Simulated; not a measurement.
Related cells compared by their Bader charge of Al.

Cell A: a supercell of 72 sites of SiC (4H, P6₃mc) with Al on a Si site (4 C at 1.98 Å); an odd number of electrons; spin state with PBE: no moments, k-point mesh 3×3×2.
```yaml
crystal:
  lattice:
    - [9.28229, 0.00000, 0.00000]
    - [-4.64114, 8.03870, 0.00000]
    - [0.00000, 0.00000, 10.12928]
  atoms:
    - { symbol: Si, position: [0.22189, 0.11044, 0.93805] }
    - { symbol: Si, position: [0.11199, 0.22214, 0.43820] }
    - { symbol: Si, position: [0.00014, 0.99986, 0.68783] }
    - { symbol: Si, position: [0.99991, 0.00009, 0.18833] }
    - { symbol: C, position: [0.22167, 0.11000, 0.75100] }
    - { symbol: C, position: [0.11136, 0.22235, 0.24984] }
    - { symbol: C, position: [0.99990, 0.00010, 0.50048] }
    - { symbol: C, position: [0.99996, 0.00004, 0.00099] }
    - { symbol: Si, position: [0.22229, 0.44448, 0.93744] }
    - { symbol: Si, position: [0.11199, 0.55652, 0.43820] }
    - { symbol: Si, position: [0.00030, 0.33348, 0.68771] }
    - { symbol: Si, position: [0.00034, 0.33350, 0.18824] }
    - { symbol: C, position: [0.22218, 0.44442, 0.74959] }
    - { symbol: C, position: [0.11136, 0.55568, 0.24984] }
    - { symbol: C, position: [0.00005, 0.33336, 0.50035] }
    - { symbol: C, position: [0.00008, 0.33337, 0.00055] }
    - { symbol: Si, position: [0.22189, 0.77811, 0.93805] }
    - { symbol: Si, position: [0.11111, 0.88889, 0.43808] }
    - { symbol: Si, position: [0.00014, 0.66696, 0.68783] }
    - { symbol: Si, position: [0.99991, 0.66648, 0.18833] }
    - { symbol: C, position: [0.22167, 0.77833, 0.75100] }
    - { symbol: C, position: [0.11111, 0.88889, 0.24998] }
    - { symbol: C, position: [0.99990, 0.66648, 0.50048] }
    - { symbol: C, position: [0.99996, 0.66659, 0.00099] }
    - { symbol: Si, position: [0.55551, 0.11109, 0.93813] }
    - { symbol: Si, position: [0.44348, 0.22214, 0.43820] }
    - { symbol: Si, position: [0.33304, 0.99986, 0.68783] }
    - { symbol: Si, position: [0.33352, 0.00009, 0.18833] }
    - { symbol: C, position: [0.55553, 0.11110, 0.74991] }
    - { symbol: C, position: [0.44432, 0.22235, 0.24984] }
    - { symbol: C, position: [0.33352, 0.00010, 0.50048] }
    - { symbol: C, position: [0.33341, 0.00004, 0.00099] }
    - { symbol: Si, position: [0.55552, 0.44448, 0.93744] }
    - { symbol: Al, position: [0.44444, 0.55556, 0.43671] }
    - { symbol: Si, position: [0.33276, 0.33219, 0.68740] }
    - { symbol: Si, position: [0.33394, 0.33454, 0.18673] }
    - { symbol: C, position: [0.55558, 0.44442, 0.74959] }
    - { symbol: C, position: [0.44444, 0.55556, 0.24110] }
    - { symbol: C, position: [0.32831, 0.32329, 0.50354] }
    - { symbol: C, position: [0.33278, 0.33222, 0.99909] }
    - { symbol: Si, position: [0.55552, 0.77771, 0.93744] }
    - { symbol: Si, position: [0.44348, 0.88801, 0.43820] }
    - { symbol: Si, position: [0.33276, 0.66724, 0.68740] }
    - { symbol: Si, position: [0.33394, 0.66606, 0.18673] }
    - { symbol: C, position: [0.55558, 0.77782, 0.74959] }
    - { symbol: C, position: [0.44432, 0.88864, 0.24984] }
    - { symbol: C, position: [0.32831, 0.67169, 0.50354] }
    - { symbol: C, position: [0.33278, 0.66722, 0.99909] }
    - { symbol: Si, position: [0.88891, 0.11109, 0.93813] }
    - { symbol: Si, position: [0.77778, 0.22222, 0.43783] }
    - { symbol: Si, position: [0.66652, 0.99970, 0.68771] }
    - { symbol: Si, position: [0.66650, 0.99966, 0.18824] }
    - { symbol: C, position: [0.88890, 0.11110, 0.74991] }
    - { symbol: C, position: [0.77778, 0.22222, 0.24979] }
    - { symbol: C, position: [0.66664, 0.99995, 0.50035] }
    - { symbol: C, position: [0.66663, 0.99992, 0.00055] }
    - { symbol: Si, position: [0.88891, 0.44449, 0.93813] }
    - { symbol: Si, position: [0.77786, 0.55652, 0.43820] }
    - { symbol: Si, position: [0.66652, 0.33348, 0.68771] }
    - { symbol: Si, position: [0.66650, 0.33350, 0.18824] }
    - { symbol: C, position: [0.88890, 0.44447, 0.74991] }
    - { symbol: C, position: [0.77765, 0.55568, 0.24984] }
    - { symbol: C, position: [0.66664, 0.33336, 0.50035] }
    - { symbol: C, position: [0.66663, 0.33337, 0.00055] }
    - { symbol: Si, position: [0.88956, 0.77811, 0.93805] }
    - { symbol: Si, position: [0.77786, 0.88801, 0.43820] }
    - { symbol: Si, position: [0.66781, 0.66724, 0.68740] }
    - { symbol: Si, position: [0.66546, 0.66606, 0.18673] }
    - { symbol: C, position: [0.89000, 0.77833, 0.75100] }
    - { symbol: C, position: [0.77765, 0.88864, 0.24984] }
    - { symbol: C, position: [0.67671, 0.67169, 0.50354] }
    - { symbol: C, position: [0.66778, 0.66722, 0.99909] }
```

Cell B: a supercell of 72 sites of SiC (4H, P6₃mc) with Al off the lattice sites (3 C at 1.93 Å and 6 Si at 2.31–2.39 Å); an odd number of electrons; spin state with PBE: no moments, k-point mesh 3×3×2.
```yaml
crystal:
  lattice:
    - [9.28229, 0.00000, 0.00000]
    - [-4.64114, 8.03870, 0.00000]
    - [0.00000, 0.00000, 10.12928]
  atoms:
    - { symbol: Si, position: [0.22100, 0.10892, 0.93668] }
    - { symbol: Si, position: [0.10999, 0.22164, 0.43976] }
    - { symbol: Si, position: [0.99984, 0.00014, 0.68734] }
    - { symbol: Si, position: [0.00023, 0.99976, 0.18709] }
    - { symbol: C, position: [0.22183, 0.10998, 0.74989] }
    - { symbol: C, position: [0.10694, 0.22012, 0.25089] }
    - { symbol: C, position: [0.00021, 0.99978, 0.50009] }
    - { symbol: C, position: [0.99993, 0.00005, 0.00034] }
    - { symbol: Si, position: [0.22100, 0.44537, 0.93668] }
    - { symbol: Si, position: [0.11075, 0.55482, 0.43879] }
    - { symbol: Si, position: [0.99985, 0.33300, 0.68734] }
    - { symbol: Si, position: [0.00023, 0.33376, 0.18709] }
    - { symbol: C, position: [0.22183, 0.44514, 0.74989] }
    - { symbol: C, position: [0.11091, 0.55513, 0.25077] }
    - { symbol: C, position: [0.00021, 0.33372, 0.50009] }
    - { symbol: C, position: [0.99993, 0.33318, 0.00034] }
    - { symbol: Si, position: [0.22222, 0.77776, 0.93986] }
    - { symbol: Si, position: [0.11075, 0.88923, 0.43879] }
    - { symbol: Si, position: [0.00203, 0.66766, 0.69112] }
    - { symbol: Si, position: [0.00350, 0.66839, 0.18674] }
    - { symbol: C, position: [0.22222, 0.77776, 0.75342] }
    - { symbol: C, position: [0.11091, 0.88907, 0.25077] }
    - { symbol: C, position: [0.00720, 0.67025, 0.50396] }
    - { symbol: C, position: [0.99969, 0.66649, 0.00090] }
    - { symbol: Si, position: [0.55461, 0.10892, 0.93668] }
    - { symbol: Si, position: [0.43882, 0.21095, 0.45176] }
    - { symbol: Si, position: [0.33232, 0.99795, 0.69112] }
    - { symbol: Si, position: [0.33159, 0.99649, 0.18674] }
    - { symbol: C, position: [0.55485, 0.10998, 0.74989] }
    - { symbol: C, position: [0.44366, 0.22064, 0.24991] }
    - { symbol: C, position: [0.32974, 0.99278, 0.50396] }
    - { symbol: C, position: [0.33349, 0.00029, 0.00090] }
    - { symbol: Si, position: [0.55556, 0.44442, 0.93685] }
    - { symbol: Si, position: [0.43882, 0.56116, 0.45176] }
    - { symbol: Si, position: [0.33166, 0.33248, 0.68991] }
    - { symbol: Si, position: [0.31587, 0.32458, 0.17760] }
    - { symbol: C, position: [0.55556, 0.44442, 0.74974] }
    - { symbol: C, position: [0.44366, 0.55632, 0.24991] }
    - { symbol: C, position: [0.33041, 0.33185, 0.50241] }
    - { symbol: C, position: [0.33205, 0.33267, 0.99634] }
    - { symbol: Si, position: [0.55461, 0.77898, 0.93668] }
    - { symbol: Si, position: [0.44516, 0.88923, 0.43879] }
    - { symbol: Si, position: [0.33232, 0.66766, 0.69112] }
    - { symbol: Si, position: [0.33159, 0.66839, 0.18674] }
    - { symbol: C, position: [0.55485, 0.77816, 0.74989] }
    - { symbol: C, position: [0.44485, 0.88907, 0.25077] }
    - { symbol: C, position: [0.32974, 0.67025, 0.50396] }
    - { symbol: C, position: [0.33349, 0.66649, 0.00090] }
    - { symbol: Si, position: [0.88889, 0.11109, 0.93743] }
    - { symbol: Si, position: [0.77834, 0.22164, 0.43976] }
    - { symbol: Si, position: [0.66698, 0.00014, 0.68734] }
    - { symbol: Si, position: [0.66622, 0.99976, 0.18709] }
    - { symbol: C, position: [0.88889, 0.11109, 0.74953] }
    - { symbol: C, position: [0.77987, 0.22012, 0.25089] }
    - { symbol: C, position: [0.66626, 0.99978, 0.50009] }
    - { symbol: C, position: [0.66681, 0.00005, 0.00034] }
    - { symbol: Si, position: [0.89106, 0.44537, 0.93668] }
    - { symbol: Si, position: [0.78903, 0.56116, 0.45176] }
    - { symbol: Si, position: [0.66751, 0.33248, 0.68991] }
    - { symbol: Si, position: [0.67540, 0.32458, 0.17760] }
    - { symbol: C, position: [0.89000, 0.44514, 0.74989] }
    - { symbol: C, position: [0.77935, 0.55632, 0.24991] }
    - { symbol: C, position: [0.66813, 0.33185, 0.50241] }
    - { symbol: C, position: [0.66731, 0.33267, 0.99634] }
    - { symbol: Si, position: [0.89106, 0.77898, 0.93668] }
    - { symbol: Si, position: [0.77834, 0.88999, 0.43976] }
    - { symbol: Si, position: [0.66751, 0.66832, 0.68991] }
    - { symbol: Si, position: [0.67540, 0.68412, 0.17760] }
    - { symbol: C, position: [0.89000, 0.77816, 0.74989] }
    - { symbol: C, position: [0.77987, 0.89304, 0.25089] }
    - { symbol: C, position: [0.66813, 0.66958, 0.50241] }
    - { symbol: C, position: [0.66731, 0.66794, 0.99634] }
    - { symbol: Al, position: [0.55556, 0.44442, 0.31798] }
```

Plane-wave PAW calculations with the program, its PAW set soft_1, cutoff 420 eV. The structures are at rest with PBE, within the held lattices. Neutral cells; Fermi-Dirac smearing of at most 0.05 eV in the solids, energies taken to zero width. Larger cells are relaxed from a start prepared with the learned potential CHGNet, on a coarser mesh till forces fall under 0.03 eV/Å, which some starts already meet. Cells are local rest points, mostly with their start's symmetry. Values are for these cell sizes. A dispersion term ran beside these levels; it doesn't touch the electrons. Electrons of density maxima off the nuclei are shared among the atoms. Mean over the atoms, with the range where they differ; positive means electrons lost.

**Question.** What does PBE give for the Bader charge of Al of each cell (e)?

**Answer.** 
```
system   PBE
------  ----
A       2.32
B       2.16
```

With PBE the value of A exceeds that of B by 0.16 e.
